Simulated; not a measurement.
## NH2 on the 1x1 (100) surface of monoclinic ZrO2 (cut with top plane 2 O), one in a 1x1 cell, started at the site 'hollow O-O-O'

Host crystal: monoclinic ZrO2, with a band gap (PBE, scalar-relativistic without spin-orbit coupling).

All values below come from PBE (plane waves to 420 eV, PAW).

Slab: 27 atoms, 9.4 Å thick at the start under the adsorbate (thin: gaps and levels are the slab's own); k 4x4x1, smearing 0.01 eV, dipole-corrected; 12 atoms held, the rest relaxed; no symmetry held; spin-polarised, ending with about 1.0 μB a cell; orders that need a larger cell were not tried, no spin-orbit, no U, no dispersion correction. At the end it is bonded to Zr. In PBE it is, or lies within 0.03 eV of, the lowest of the starts that converged.

```
Item                                                                                                                                                              Result
--------------------------------------------------------------------------------------  --------------------------------------------------------------------------------
adsorption energy against NH3(g) − ½ H2(g)                                                                                                                       1.38 eV
gap of the slab on its k-mesh                                                                                                                                    0.37 eV
highest filled level below the top vacuum level                                                                                                                  5.72 eV
change of the step from the bottom to the top vacuum level, against the clean slab                                                                              -1.53 eV
energy released by relaxation                                                                                                                                    1.60 eV
height of the binding atom over the mean of the host atoms within 0.3 Å of the top one                                                                        1.349 bohr
magnetic moment of the cell                                                                                                                                      1.00 μB
nearest host atoms of the binding atom                                                                                            Zr at 2.31 Å, O at 2.88 Å, O at 2.94 Å
largest move of a host atom                                                                                                                                       0.33 Å
caution                                                                                 the clean host was not checked against rearrangement in a larger or rattled cell
note                                                                                                     in the relaxation the adsorbate left its starting site by 0.8 Å
cost                                                                                                                                      around 50 core-minutes (rough)
```

A negative adsorption energy means that the adsorbate is more stable on the surface than in its reference.
